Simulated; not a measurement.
A calculation on CdI2 (P3m1, No. 156, 9 atoms in the cell; start mp-570437; another space group than a measured phase of this formula) returned lattice constant a 4.242 Å, lattice parameter c 20.475 Å, equilibrium volume per atom 35.45 Å³/atom.

### Question
Which level of theory produced these numbers?
(A) LDA
(B) PBE-D3(BJ)
(C) PBE
(D) PBEsol

### Answer
B, PBE-D3(BJ)

The others give: PBEsol 4.221 Å, 20.913 Å, 35.85 Å³/atom; LDA 4.164 Å, 19.971 Å, 33.32 Å³/atom; PBE 4.330 Å, 23.223 Å, 41.89 Å³/atom.

Unless a cell is named, each level is at its own relaxed cell (LDA 33.32, PBE 41.89, PBE-D3(BJ) 35.45, PBEsol 35.85 Å³/atom).

Caveats: the relaxation could not lower the start's symmetry, so the cell can be a saddle point above a distorted one (PBEsol, LDA, PBE, PBE-D3(BJ)). The program's density-functional and Hartree–Fock values are scalar-relativistic unless marked +SOC, with PAW data made under PBE.

A start named mp-… is a Materials Project structure, which need not be a measured phase.
